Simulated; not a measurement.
We consider WBr6 (R-3, No. 148; cell taken from a computed entry), described by r²SCAN-D4 (plane waves, PAW).

Numerical settings: plane-wave cutoff 500 eV, 8×8×8 k mesh, gaussian smearing 0.02 eV, no spin polarisation, scalar-relativistic PAW data made under PBE.

Computed at the level's own relaxed cell.

**Question.** Give the computed volume per atom, lattice parameter a, lattice parameter c and band gap.

**Answer.** 
- volume per atom: 30.27 Å³/atom
- lattice parameter a: 6.451 Å
- lattice parameter c: 17.639 Å
- band gap: 1.04 eV (on the SCF k mesh)

Note: the relaxation could not lower the start's symmetry, so the cell can be a saddle point above a distorted one.

Spin–orbit coupling is not included.

Computed values are for the static lattice.
